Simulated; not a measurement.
System: Al vacancy in AlRh (Pm-3m) (neutral cell). The step: a nearby Al atom hops onto the vacant site; the atom moves 2.88 Å along (-0.96, 0.00, 0.00) of the unit cell; the moving atom starts with neighbours 4 Al at 2.99, Al at 3.13; 4 Rh at 2.57, 4 Rh at 2.63 Å and ends with 4 Al at 2.99, Al at 3.13; 4 Rh at 2.57, 4 Rh at 2.63 Å. A PBE band (plane-wave PAW, a 2×2×2 k-point mesh shifted by half a step, 54 host sites, 17 SCF runs with any check of the saddle's order, static, no finite-size correction) gives a forward barrier of 2.05 eV. The saddle point's order was not checked, and it lies on a symmetry element of the cell, where a band can be held. Forms of the defect that were not tried may lie lower.

Single points at the band's start and saddle point can refine it. Rough cost of one point, in units of the band's mean SCF on the same machine:

```tsv
Level	Cost of one point
PBE, a 3×3×3 k-point mesh shifted by half a step	about 4
r2SCAN at 500 eV, a 2×2×2 k-point mesh shifted by half a step	about 3
```

Q: Which of these move the barrier by more than 0.1 eV, and how far does each move it?

A: Not one does. PBE, a 3×3×3 k-point mesh shifted by half a step: +0.02 eV; r2SCAN at 500 eV, a 2×2×2 k-point mesh shifted by half a step: +0.03 eV. Each functional is compared with PBE at the same k-points.

The program is a first-principles code.
